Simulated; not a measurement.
Starting structure for Au on monolayer 1H MoS2, one in a 3x3 cell, started at the site 'hollow S-S-S'.

Host crystal: monolayer 1H MoS2, with a band gap (PBE, scalar-relativistic without spin-orbit coupling).

```yaml
crystal:
  lattice:
    - [9.55396, 0.00000, 0.00000]
    - [-4.77698, 8.27397, 0.00000]
    - [0.00000, 0.00000, 22.50000]
  atoms:
    - { symbol: Mo, position: [0.11111, 0.22222, 0.50000] }
    - { symbol: Mo, position: [0.11111, 0.55556, 0.50000] }
    - { symbol: Mo, position: [0.11111, 0.88889, 0.50000] }
    - { symbol: Mo, position: [0.44444, 0.22222, 0.50000] }
    - { symbol: Mo, position: [0.44444, 0.55556, 0.50000] }
    - { symbol: Mo, position: [0.44444, 0.88889, 0.50000] }
    - { symbol: Mo, position: [0.77778, 0.22222, 0.50000] }
    - { symbol: Mo, position: [0.77778, 0.55556, 0.50000] }
    - { symbol: Mo, position: [0.77778, 0.88889, 0.50000] }
    - { symbol: S, position: [0.22222, 0.11111, 0.56945] }
    - { symbol: S, position: [0.22222, 0.44444, 0.56945] }
    - { symbol: S, position: [0.22222, 0.77778, 0.56945] }
    - { symbol: S, position: [0.55556, 0.11111, 0.56945] }
    - { symbol: S, position: [0.55556, 0.44444, 0.56945] }
    - { symbol: S, position: [0.55556, 0.77778, 0.56945] }
    - { symbol: S, position: [0.88889, 0.11111, 0.56945] }
    - { symbol: S, position: [0.88889, 0.44444, 0.56945] }
    - { symbol: S, position: [0.88889, 0.77778, 0.56945] }
    - { symbol: S, position: [0.22222, 0.11111, 0.43055] }
    - { symbol: S, position: [0.22222, 0.44444, 0.43055] }
    - { symbol: S, position: [0.22222, 0.77778, 0.43055] }
    - { symbol: S, position: [0.55556, 0.11111, 0.43055] }
    - { symbol: S, position: [0.55556, 0.44444, 0.43055] }
    - { symbol: S, position: [0.55556, 0.77778, 0.43055] }
    - { symbol: S, position: [0.88889, 0.11111, 0.43055] }
    - { symbol: S, position: [0.88889, 0.44444, 0.43055] }
    - { symbol: S, position: [0.88889, 0.77778, 0.43055] }
    - { symbol: Au, position: [0.00000, 0.00000, 0.64323] }
```

All values below come from PBE (plane waves to 420 eV, PAW).

Set-up: 28 atoms; mesh 2x2x1; 0.01 eV smearing; dipole correction on; 1 atoms held, the rest relaxed; held to the part of the start's symmetry that mesh and held atoms allow; spin-polarised, no spin-orbit, no U, no dispersion correction. Held atoms (counted from 1): 5.

Problem. Which atoms move most when this structure relaxes, how far, and what energy is gained?

Solution. the energy falls by 0.27 eV. The run ends with a moment of 0.5 μB a cell, a value that depends on the mesh. At the end it is bonded to 3 S. In PBE this state lies 0.05 eV over the lowest of the starts that converged ('top S'). Moves over a fifth of the largest (Å, atoms counted from 1):

```
atom    Δx    Δy    Δz
----  ----  ----  ----
Au28  0.00  0.00  0.39
```

Path of the relaxation:

```tsv
step	E − E_final (eV)	largest force component (eV/Å)
1	0.268	1.604
2	0.070	0.668
3	0.011	0.155
4	0.001	0.068
5	0.000	0.006
```
